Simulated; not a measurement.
MgS: response to strain

The reference is MgS in the rock salt structure (space group Fm-3m, No. 225; a = 5.182 Å). Axes: x, y, z lie along the cube axes.

Strains are applied to the cell and any free atomic positions relax; under biaxial strain the out-of-plane vector relaxes too.

The values are results of PBEsol, no spin-orbit coupling, not measurements.

Candidates:
(a) biaxial strain +1.67 %, plane normal [111], relaxed out of plane
(b) biaxial strain +0.83 %, plane normal [111], relaxed out of plane
(c) biaxial strain −0.83 %, plane normal [111], relaxed out of plane

Order them by out-of-plane strain, lowest first.

(a) biaxial strain +1.67 %, plane normal [111], relaxed out of plane (-0.93 %), (b) biaxial strain +0.83 %, plane normal [111], relaxed out of plane (-0.47 %), (c) biaxial strain −0.83 %, plane normal [111], relaxed out of plane (+0.47 %)

Stability against distortions was not tested.
